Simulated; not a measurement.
A short convergence ladder for GaAs (R3m, 2 atoms in the cell)

```xyz
2
Lattice="0.0000 2.8391 2.8391 2.8391 0.0000 2.8391 2.8391 2.8391 0.0000" Properties=species:S:1:pos:R:3 pbc="T T T"
Ga     0.0289     0.0289     0.0289
As     1.4196     1.4196     1.4196
```

Base method: PBEsol, PAW files made with PBE (plane waves).

Base settings: basis.ecutwfc = 420 eV; kpoints.mp_grid.grid = 8 8 8; hamiltonian.xc = pbesol; hamiltonian.pseudopotentials = {kind: paw} (the program's default PAW files); scf.occupations.method = fermi_dirac; scf.occupations.width = 0.02 eV.

**The width of Fermi-Dirac smearing**

The mesh stays at the base's, so the ladder's end is converged at best in this setting alone.

In metals, narrow widths need finer meshes than wide ones. GaAs keeps a gap of about 0.26 eV on this mesh, so that hardly matters here: wide smearing errs by exciting electrons across the gap.

Only energies are tabulated; pressure and forces are left out.

```csv
scf.occupations.width,free energy less the last step's (meV/atom),energy extrapolated to zero width less the last step's (meV/atom)
1 eV,-397.92,173.09
0.5 eV,-42.55,33.20
0.2 eV,-1.30,1.01
0.1 eV,0.00,0.00
```

Widest scf.occupations.width that holds the energy extrapolated to zero width within 2 meV/atom: not settled: the last two steps still differ by 1.0 meV/atom, over half the tolerance, so the ladder does not show it.

Widest scf.occupations.width that holds the free energy within 5 meV/atom of the last step, with all finer ones: 0.2 eV; the step before is off by 43 meV/atom.

On the base run: the starting cell has typed, rounded lattice constants, without a prior relaxation at this level. Its lattice was rescaled by up to half a per cent. One atom was moved a little off its site on purpose. The program's pressure includes its estimate of the finite-basis (Pulay) stress.

Keys are those of the program.
